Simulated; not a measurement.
# GeSiC₂ (model structure, from the AlGaN2 type, P-4m2, No. 115): smallest direct gap on the k points sampled by level of theory

No measured value is used here.

```csv
level (code),value (eV)
LDA,1.81
PBE+SOC,1.84
r²SCAN+SOC,2.14
PBE0,3.33
G0W0@PBEsol,2.70 ± 0.001
```

Computed values are for a static lattice. Spin–orbit coupling is included only where a level's name says +SOC; with heavier elements it mostly lowers gaps and can invert bands.  A ± on a computed value is a rough bar: the spread of its extrapolation, a floor set from checks against published values, or a statistical error. G0W0@PBEsol: filled d or f shells below the valence bands can shift G0W0 gaps through exchange with them, which wasn't tested here. Values are at the PBEsol cell. Cutoffs and k meshes differ between the levels. The program's density-functional and Hartree–Fock values are scalar-relativistic unless marked +SOC, with PAW data made under PBE.

A model structure was made by putting elements into a prototype or built by hand; it is no filed structure, need not be a known phase, and can be a saddle point held by its symmetry.

The program is a quantum-chemistry and plane-wave code.
